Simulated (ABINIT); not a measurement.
## Input and output of a self-consistent single point for Mg₃Sc (P6_3/mmc, 8 atoms in the cell) (ABINIT)

Level of theory: PBEsol, norm-conserving pseudopotentials (PseudoDojo nc-sr-04 PBEsol standard) (plane waves; ABINIT).

Input as run:

```
# Mg3Sc, PseudoDojo nc-sr-04 PBEsol standard
pp_dirpath "./"
pseudos "Mg.upf, Sc.upf"
acell 3*1.0 Angstrom
rprim
         6.2763304489   -0.0000001042    0.0000000000
        -3.1381651342    5.4354616633    0.0000000000
         0.0000000000    0.0000000000    4.9882800000
natom 8
ntypat 2
znucl 12 21
typat 1 1 1 1 1 1 2 2
xcart
         0.0000000301    1.8113132273    1.2470700000
         3.1381652846    3.6241483318    3.7412100000
         4.7076871948    0.9056565355    3.7412100000
        -1.5695218802    4.5298050236    1.2470700000
         1.5695220305    4.5298049716    1.2470700000
         1.5686432841    0.9056565876    3.7412100000
         3.1381652545    1.8118204850    1.2470700000
         0.0000000601    3.6236410742    3.7412100000
      Angstrom
ecut 1143 eV
occopt 3
tsmear 0.00367493
nband 52
kptopt 1
ngkpt 4 4 5
nshiftk 1
shiftk 0 0 0
nstep 100
tolvrs 1.0e-11
prtwf 0
prtden 0
enunit 1
```

The program printed (abridged):

```
 Symmetries : space group P6_3/m m c (#194); Bravais hP (primitive hexag.)

 -outvars: echo values of preprocessed input variables --------
            acell      1.8897261329E+00  1.8897261329E+00  1.8897261329E+00 Bohr
             ecut      4.20044789E+01 Hartree
           enunit           1
              ixc     -116133
         kptrlatt        4    0    0      0    4    0      0    0    5
          kptrlen      4.71324154E+01
            natom           8
            nband          52
            ngfft          72      72      60
             nkpt          12
            nstep         100
             nsym          24
           ntypat           2
           occopt           3
            rprim      6.2763304489E+00 -1.0420000000E-07  0.0000000000E+00
                      -3.1381651342E+00  5.4354616633E+00  0.0000000000E+00
                       0.0000000000E+00  0.0000000000E+00  4.9882800000E+00
          spgroup         194
           tolvrs      1.00000000E-11
           tsmear      3.67493000E-03 Hartree
            typat      1  1  1  1  1  1  2  2
             xred      1.6662000000E-01  3.3324000001E-01  2.5000000000E-01
                       8.3338000000E-01  6.6676000001E-01  7.5000000000E-01
                       8.3338000000E-01  1.6662000001E-01  7.5000000000E-01
                       1.6662000000E-01  8.3338000001E-01  2.5000000000E-01
                       6.6676000000E-01  8.3338000001E-01  2.5000000000E-01
                       3.3323999999E-01  1.6662000001E-01  7.5000000000E-01
                       6.6666666666E-01  3.3333333334E-01  2.5000000000E-01
                       3.3333333333E-01  6.6666666668E-01  7.5000000000E-01
            znucl       12.00000   21.00000

== DATASET  1 ==================================================================

 Real(R)+Recip(G) space primitive vectors, cartesian coordinates (Bohr,Bohr^-1):
 R(1)= 11.8605457 -0.0000002  0.0000000  G(1)=  0.0843132  0.0486782  0.0000000
 R(2)= -5.9302727 10.2715339  0.0000000  G(2)=  0.0000000  0.0973564  0.0000000
 R(3)=  0.0000000  0.0000000  9.4264831  G(3)=  0.0000000  0.0000000  0.1060841
 Unit cell volume ucvol=  1.1483907E+03 bohr^3
 Angles (23,13,12)=  9.00000000E+01  9.00000000E+01  1.20000000E+02 degrees

 getcut: wavevector=  0.0000  0.0000  0.0000  ngfft=  72  72  60
         ecut(hartree)=     42.004   => boxcut(ratio)=   2.08073

12 -116133 1 -1 1510                          pspcod,pspxc,lmax,lloc,mmax
     nproj     2     2     0

12 -116133 2 -1 1642                          pspcod,pspxc,lmax,lloc,mmax
     nproj     2     2     2

   6.74610110E+03                                ecore*ucvol(ha*bohr**3)

_setup2: Arith. and geom. avg. npw (full set) are   14935.488   14935.481

--- !BeginCycle
solver: {iscf: 7, nstep: 100, nline: 4, wfoptalg: 0, }
tolerances: {tolvrs: 1.00E-11, }
...

     iter   Etot(hartree)      deltaE(h)  residm     vres2
 ETOT  1  -452.09177691065    -4.521E+02 1.806E-01 2.088E+02
 ETOT  2  -452.24335047331    -1.516E-01 1.782E-02 2.573E+03
 ETOT  3  -452.47179555909    -2.284E-01 1.179E-02 2.764E+02
 ETOT  4  -452.49681698365    -2.502E-02 3.455E-03 9.789E+00
 ETOT  5  -452.49771721241    -9.002E-04 2.336E-03 9.816E-01
 ETOT  6  -452.49780720251    -8.999E-05 2.632E-04 8.489E-03
 ETOT  7  -452.49780822116    -1.019E-06 1.849E-04 3.046E-04
 ETOT  8  -452.49780825989    -3.872E-08 1.138E-04 5.203E-06
 ETOT  9  -452.49780826069    -8.019E-10 8.091E-05 7.529E-07
 ETOT 10  -452.49780826076    -7.049E-11 5.077E-05 9.626E-08
 ETOT 11  -452.49780826077    -6.935E-12 3.443E-05 6.816E-10
 ETOT 12  -452.49780826077    -4.491E-12 2.206E-05 3.234E-13

 At SCF step   12       vres2   =  3.23E-13 < tolvrs=  1.00E-11 =>converged.

 Cartesian components of stress tensor (hartree/bohr^3)
  sigma(1 1)= -8.62037890E-05  sigma(3 2)=  0.00000000E+00
  sigma(2 2)= -8.62037888E-05  sigma(3 1)=  0.00000000E+00
  sigma(3 3)= -9.25630076E-05  sigma(2 1)= -9.39489053E-15

 ----iterations are completed or convergence reached----

 reduced coordinates (array xred) for    8 atoms
       0.166619999995      0.333240000007      0.250000000000
       0.833379999998      0.666760000012      0.750000000000
       0.833379999998      0.166620000008      0.750000000000
       0.166619999995      0.833380000010      0.250000000000
       0.666759999999      0.833380000010      0.250000000000
       0.333239999994      0.166620000008      0.750000000000
       0.666666666663      0.333333333343      0.250000000000
       0.333333333330      0.666666666676      0.750000000000
 cartesian forces (eV/Angstrom) at end:
    1      0.00000000036207     0.02180866412191    -0.00000000000000
    2     -0.00000000036207    -0.02180866412191    -0.00000000000000
    3     -0.01888685697081     0.01090433237455    -0.00000000000000
    4      0.01888685697081    -0.01090433237455    -0.00000000000000
    5     -0.01888685733288    -0.01090433174736    -0.00000000000000
    6      0.01888685733288     0.01090433174736    -0.00000000000000
    7      0.00000000000000     0.00000000000000    -0.00000000000000
    8      0.00000000000000     0.00000000000000    -0.00000000000000
 frms,max,avg= 1.0904332E-02 2.1808664E-02   0.000E+00  0.000E+00  0.000E+00 e/A
 length scales=  1.889726132886  1.889726132886  1.889726132886 bohr
              =  1.000000000000  1.000000000000  1.000000000000 angstroms
 Fermi (or HOMO) energy (eV) =   5.23743   Average Vxc (eV)=  -9.45616
 Eigenvalues (   eV  ) for nkpt=  12  k points:
 kpt#   1, nband= 52, wtk=  0.01250, kpt=  0.0000  0.0000  0.0000 (reduced coord)
 -69.78646  -69.78369  -69.78369  -69.78312  -69.78204  -69.78204  -44.19523  -44.19426
 -36.79882  -36.79144  -36.77934  -36.77560  -36.77560  -36.77115  -36.77115  -36.76814
 -36.76814  -36.75418  -36.75418  -36.75250  -36.75250  -36.74867  -36.74732  -36.74671
 -36.74671  -36.73688  -22.95621  -22.94874  -22.92514  -22.92514  -22.91718  -22.91718
  -1.44005    2.99683    2.99683    3.00572    3.26212    3.56849    3.56849    4.25896
   5.11365    5.55926    5.55926    6.27876    6.27876    6.46901    6.46901    6.67241
   7.78636    7.78636    8.83052    9.22406
 prteigrs : prtvol=0 or 1, do not print more k-points.

--- !EnergyTerms
comment             : Components of total free energy in Hartree
kinetic             :  2.39275848242925E+02
hartree             :  1.46987362416217E+02
xc                  : -6.28494309048692E+01
Ewald energy        : -2.31983346387954E+02
psp_core            :  5.87439548601156E+00
local_psp           : -4.45421689473385E+02
non_local_psp       : -1.04373079608362E+02
internal            : -4.52489940229416E+02
'-kT*entropy'       : -7.86803135493710E-03
total_energy        : -4.52497808260771E+02
total_energy_eV     : -1.23130915563925E+04
band_energy         : -9.40479515084849E+01
...

-Cartesian components of stress tensor (GPa)         [Pressure=  2.5986E+00 GPa]
- sigma(1 1)= -2.53620261E+00  sigma(3 2)=  0.00000000E+00
- sigma(2 2)= -2.53620260E+00  sigma(3 1)=  0.00000000E+00
- sigma(3 3)= -2.72329725E+00  sigma(2 1)= -2.76407176E-10

 Calculation completed.
```

The run converged in 12 iterations.

The starting cell comes from a database of computed structures (which also holds hypothetical and non-ambient phases and stackings), without a prior relaxation at this level. Its lattice was rescaled by a random factor within 2.5 % of one.

Cost on one core of a shared machine: roughly 5 min.
